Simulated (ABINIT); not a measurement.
A self-consistent single point of KCl (Fm-3m, 2 atoms in the cell) with ABINIT.

Method: PBEsol, norm-conserving pseudopotentials (PseudoDojo nc-sr-04 PBEsol standard) (plane waves; ABINIT 10.0.3).

The change in words: lattice scaled by 0.98. Reference geometry:
```yaml
crystal:
  lattice:
    - [0.00000, 3.14187, 3.14187]
    - [3.14187, 0.00000, 3.14187]
    - [3.14187, 3.14187, 0.00000]
  atoms:
    - { symbol: K, position: [0.00000, 0.00000, 0.00000] }
    - { symbol: Cl, position: [0.50000, 0.50000, 0.50000] }
```

Reference input (self-consistent single point, DFT, PBEsol, plane waves, norm-conserving pseudopotentials (PseudoDojo nc-sr-04 PBEsol standard)): pseudos = [K.upf, Cl.upf]; ecut = 74 Ry; occopt = 3; tsmear = 0.01 eV; ngkpt = 5 5 5; nshiftk = 1; shiftk = 0 0 0; potentials = PseudoDojo nc-sr-04 PBEsol standard; nband = 13; kptopt = 1; nstep = 100; tolvrs = 1e-12. This run's input differs from it in these lines:

```diff
@@ -5,5 +5,5 @@
 rprim
-        -0.0000000000    5.9372738192    5.9372738192
-         5.9372738192   -0.0000000000    5.9372738192
-         5.9372738192    5.9372738192   -0.0000000000
+        -0.0000000000    5.8185290987    5.8185290987
+         5.8185290987   -0.0000000000    5.8185290987
+         5.8185290987    5.8185290987   -0.0000000000
 natom 2
```

Log, with long lists cut:

```
--- !BeginCycle
solver: {iscf: 7, nstep: 100, nline: 4, wfoptalg: 0, }
tolerances: {tolvrs: 1.00E-12, }
...

     iter   Etot(hartree)      deltaE(h)  residm     vres2
 ETOT  1  -46.472250635598    -4.647E+01 3.787E-02 1.480E+02
 ETOT  2  -46.497264168650    -2.501E-02 4.441E-03 1.176E+01
 ETOT  3  -46.498665531386    -1.401E-03 9.700E-04 8.150E-01
 ETOT  4  -46.498703268149    -3.774E-05 2.472E-04 2.908E-02
 ETOT  5  -46.498703779954    -5.118E-07 2.798E-04 6.138E-04
 ETOT  6  -46.498703790355    -1.040E-08 1.347E-04 1.046E-05
 ETOT  7  -46.498703790804    -4.495E-10 1.848E-04 1.146E-07
 ETOT  8  -46.498703790812    -7.688E-12 9.002E-05 9.691E-09
 ETOT  9  -46.498703790810     2.018E-12 1.240E-04 1.261E-10
 ETOT 10  -46.498703790809     8.171E-13 7.331E-05 9.730E-13
 At SCF step   10       vres2   =  9.73E-13 < tolvrs=  1.00E-12 =>converged.

 Cartesian components of stress tensor (hartree/bohr^3)
  sigma(1 1)= -2.82019543E-05  sigma(3 2)=  0.00000000E+00
  sigma(2 2)= -2.82019543E-05  sigma(3 1)=  0.00000000E+00
  sigma(3 3)= -2.82019543E-05  sigma(2 1)=  0.00000000E+00

 ----iterations are completed or convergence reached----

 reduced coordinates (array xred) for    2 atoms
       0.000000000000      0.000000000000      0.000000000000
       0.500000000000      0.500000000000      0.500000000000
 cartesian forces (eV/Angstrom) at end:
    1     -0.00000000000000    -0.00000000000000    -0.00000000000000
    2     -0.00000000000000    -0.00000000000000    -0.00000000000000
 frms,max,avg= 0.0000000E+00 0.0000000E+00   0.000E+00  0.000E+00  0.000E+00 e/A
   [... lines left out ...]
 Fermi (or HOMO) energy (hartree) =   0.07543   Average Vxc (hartree)=  -0.29832
   [... lines left out ...]
total_energy        : -4.64987037908091E+01
total_energy_eV     : -1.26529407784414E+03
band_energy         : -5.22429621815690E+00
...

-Cartesian components of stress tensor (GPa)         [Pressure=  8.2973E-01 GPa]
- sigma(1 1)= -8.29730002E-01  sigma(3 2)=  0.00000000E+00
- sigma(2 2)= -8.29730002E-01  sigma(3 1)=  0.00000000E+00
- sigma(3 3)= -8.29730002E-01  sigma(2 1)=  0.00000000E+00

 Calculation completed.
```

The run converged in 10 iterations. Against the reference run the free energy rises by 2.4 meV/atom, the pressure goes from -0.35 to 0.83 GPa and the gap on the mesh goes from 5.041 to 5.242 eV.

The starting cell comes from a database of computed structures (which also holds hypothetical and non-ambient phases and stackings), without a prior relaxation at this level. For this run, on top of that: lattice scaled by 0.98.
